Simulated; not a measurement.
## CdS, point defects

The parent structure is a 16-atom supercell of CdS in the zinc blende structure (space group F-43m, No. 216) at its relaxed geometry.

```xyz
16
Lattice="0.0000 5.9266 5.9266 5.9266 0.0000 5.9266 5.9266 5.9266 0.0000" Properties=species:S:1:pos:R:3 pbc="T T T"
S      4.4450     4.4450     4.4450
S      7.4083     7.4083     4.4450
S      7.4083     4.4450     7.4083
S     10.3716     7.4083     7.4083
S      4.4450     7.4083     7.4083
S      7.4083    10.3716     7.4083
S      7.4083     7.4083    10.3716
S     10.3716    10.3716    10.3716
Cd     0.0000     0.0000     0.0000
Cd     2.9633     2.9633     0.0000
Cd     2.9633     0.0000     2.9633
Cd     5.9266     2.9633     2.9633
Cd     0.0000     2.9633     2.9633
Cd     2.9633     5.9266     2.9633
Cd     8.8899     8.8899     5.9266
Cd     5.9266     5.9266     5.9266
```

One neutral defect a cell, atoms relaxed at fixed cell.

Calculations: PBE (plane waves to 420 eV, PAW, no SOC).

| change | pressure | largest displacement of a host atom from its site in the perfect cell |
|---|---|---|
| perfect supercell | 0.0 GPa | – |
| Cd on a S site (antisite) | [?] | [?] |
| H interstitial (started 2.57 Å from the nearest host atom) | 0.3 GPa | 0.01 Å |
| Pd on a Cd site | [?] | [?] |

Task: Complete the table.

Result: 
- Cd on a S site (antisite), pressure: 2.5 GPa
- Cd on a S site (antisite), largest displacement of a host atom from its site in the perfect cell: 0.19 Å
- Pd on a Cd site, pressure: -1.3 GPa
- Pd on a Cd site, largest displacement of a host atom from its site in the perfect cell: 0.11 Å

CdS itself is non-magnetic; other spin states of the defects were not ruled out. The cell is small, so the values are those of an ordered compound at a high defect concentration; dilute-limit values will differ. A case with no gap was solved on a k-mesh chosen for an insulator, which is coarse for it. Starting moments died away, wholly or in part, for Cd on a S site (antisite); another magnetic solution may exist.

The program is a first-principles code.
